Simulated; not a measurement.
The parent structure is Ca in the fcc (Cu type) structure (space group Fm-3m, No. 225).

```cif
data_Ca4
_chemical_formula_sum 'Ca4'
_space_group_name_H-M_alt 'Fm-3m'
_space_group_IT_number 225
_space_group_name_Hall '-F 4 2 3'
_cell_length_a 5.45518
_cell_length_b 5.45518
_cell_length_c 5.45518
_cell_angle_alpha 90.000
_cell_angle_beta 90.000
_cell_angle_gamma 90.000
loop_
_atom_site_label
_atom_site_type_symbol
_atom_site_symmetry_multiplicity
_atom_site_Wyckoff_symbol
_atom_site_fract_x
_atom_site_fract_y
_atom_site_fract_z
_atom_site_occupancy
Ca1 Ca 4 a 0.00000 0.00000 0.00000 1
```
(The calculation used a cell of 1 atom; values per cell refer to that cell.)

The other end (x = 1) is Ba in the fcc (Cu type) structure (space group Fm-3m, No. 225; a model cell, its experimental status unchecked): 58.30 Å³/atom, gap zero; this end may not be an ambient phase.

Calculations: unnamed code, PBEsol, PAW, cutoff 420 eV, no spin-orbit coupling.

Base values:

| Item | Result |
|---|---|
| Volume per atom | 40.59 Å³ |
| Band gap | zero |

Modification: a fraction x = 0.75 of the Ca sites is given to Ba, ordered in a cell of 4 atoms (starting symmetry C2/m) and fully relaxed.

Tabulated Pauling electronegativity and covalent radius: Ca 1.00, 1.76 Å; Ba 0.89, 2.15 Å.

Starting cell:

```
CELL_PARAMETERS angstrom
      0.00000    -2.99768    -2.99768
     -2.99768    -2.99768     5.99536
     -5.99536     2.99768    -2.99768
ATOMIC_POSITIONS crystal
  Ba 0.00000 0.00000 0.00000
  Ca 0.50000 0.00000 0.50000
  Ba 0.75000 0.50000 0.25000
  Ba 0.25000 0.50000 0.75000
```

### Question
What happens to the volume per atom?

### Answer
The volume per atom rises by 12.369 Å³ (40.59 Å³ → 52.95 Å³).

### Question
Predict the new band gap.

### Answer
The band gap stays zero.

Each cell is one ordered arrangement of few atoms, which overstates ordering effects compared with a random alloy. Whether these cells are dynamically stable was not tested. Under x(Ba) = 0.75, 4 atoms, C2/m the cell changed shape so far that it is another structure. This is not the structure that Ba has at room temperature and ambient pressure.
